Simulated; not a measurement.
# Band gap (eV)

Cell A: RuO2 (rutile, P4₂/mnm), 6 atoms in the cell; spin state with PBE: run without spin, k-point mesh 12×8×8 on the run's own vectors. Conventional cell: a = 4.5234 Å, b = 4.5234 Å, c = 3.1189 Å, α = 90.00°, β = 90.00°, γ = 90.00°.

Cell B: TiO2 (rutile, P4₂/mnm), 6 atoms in the cell; spin state with PBE: run without spin, k-point mesh 12×8×8 on the run's own vectors. Conventional cell: a = 4.6433 Å, b = 4.6433 Å, c = 2.9639 Å, α = 90.00°, β = 90.00°, γ = 90.00°.

All numbers come from an electronic-structure code, plane waves with PAW, the program's default PAW set, cutoff 420 eV, 500 eV for r2SCAN. The structures are at rest with PBE; other levels are single points on them. Neutral cells; Fermi-Dirac smearing of at most 0.05 eV in the solids, energies taken to zero width. The lattices are those relaxed with PBE, so at other levels the solids can be strained, which adds to the spread. The structures are the rest points that the relaxations reached, not proven lowest. No Hubbard U is applied. Spin-orbit coupling is left out. A dispersion term ran beside these levels; it doesn't touch the electrons. Gaps are highest filled to lowest empty Kohn-Sham level on the run's k-point mesh, states of defects and surfaces included; edges off the mesh make the true gap smaller, and under 0.08 eV counts as none.

```tsv
cell	PBE	r2SCAN
A	none	none
B	1.86 (direct)	…
```

Problem. What belongs in the gaps?

Solution. 
- B, r2SCAN: 2.19 (direct)
